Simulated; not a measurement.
The reference is LiCl in the rock salt structure (space group Fm-3m, No. 225; a = 5.150 Å). Axes: x, y, z lie along the cube axes.

Computed with PBE, scalar-relativistic without spin-orbit coupling.

It is then changed as follows: tensor shear ε_xy = +1.14 % (engineering shear γ = 0.0228), atoms relaxed at fixed cell.

Problem. Predict the stress tensor and what it implies for the stiffness.

Solution. Stress of the strained cell less that of the base (GPa, compression positive):
```
   0.02   -0.57    0.00
  -0.57    0.02    0.00
   0.00    0.00   -0.01
```

Then −Δσ/γ with γ = 2ε = 0.0228 gives relaxed-ion elastic constants: C66 ≈ 25 GPa.

Whether these cells are dynamically stable was not tested.
